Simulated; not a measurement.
Start from PbO (space group P4/nmm, No. 129; a = 3.9696 Å, c = 4.7054 Å). Axes: x, y, z lie along a, b, c of the conventional cell.

Computed with PBEsol-D3(BJ), no spin-orbit coupling.

One thing is altered: the cell is stretched by 3.00 % along z with no lateral relaxation, atoms relaxed at fixed cell.

### Question
Predict the stress tensor and what it implies for the stiffness.

### Answer
Stress of the strained cell less that of the base (GPa, compression positive):
```
  -0.65    0.00    0.00
   0.00   -0.65    0.00
   0.00    0.00   -0.84
```

Then −Δσ_ii/ε with ε = 0.0300 gives secant stiffness values (nonlinear terms included at this strain): C33 ≈ 28 GPa, C13 ≈ 22 GPa and C23 ≈ 22 GPa.

Whether these cells are dynamically stable was not tested.
